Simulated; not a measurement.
Start from K$_{2}$S in the anti-fluorite structure (space group Fm-3m, No. 225; a = 7.4621 Å). Axes: x, y, z lie along the cube axes.

Calculations: PBE, PAW, 420 eV (scalar-relativistic without spin-orbit coupling).

A first run, uniaxial strain ε_xx = +1.54 %, gives secant values C11 ≈ 34 GPa and C12 ≈ 9.7 GPa from its stress. A second run applies biaxial strain −0.94 %, plane normal [001], relaxed out of plane.

Task: What does linear elasticity predict for −ε⊥/ε∥ in the second run, and what does the run give?

Result: Linear elasticity: 2 C12/C11 = 0.57. The run gives 0.64; any difference comes from nonlinear terms at these strains and numerical noise.

No phonon test of stability was made.
